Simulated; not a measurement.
A calculation on BN (P6₃/mmc, No. 194, 4 atoms in the cell; start mp-7991; flat layers stacked with N above N and B above ring centres, unlike ordinary h-BN, where B sits above N) returned lattice constant a 2.495 Å, lattice parameter c 8.911 Å, equilibrium volume per atom 12.01 Å³/atom.

Q: Which level of theory produced these numbers?
A. r²SCAN-D4
B. HSE06
C. PBE-D3(BJ)
D. r²SCAN

A: B, HSE06

The others give: r²SCAN 2.500 Å, 7.432 Å, 10.06 Å³/atom; r²SCAN-D4 2.498 Å, 7.074 Å, 9.56 Å³/atom; PBE-D3(BJ) 2.506 Å, 7.098 Å, 9.65 Å³/atom.

Unless a cell is named, each level is at its own relaxed cell (HSE06 12.01, PBE-D3(BJ) 9.65, r²SCAN 10.06, r²SCAN-D4 9.56 Å³/atom).

Caveats: the relaxation could not lower the start's symmetry, so the cell can be a saddle point above a distorted one (r²SCAN, r²SCAN-D4, PBE-D3(BJ), HSE06). The program's density-functional and Hartree–Fock values are scalar-relativistic unless marked +SOC, with PAW data made under PBE.

A start named mp-… is a Materials Project structure, which need not be a measured phase.
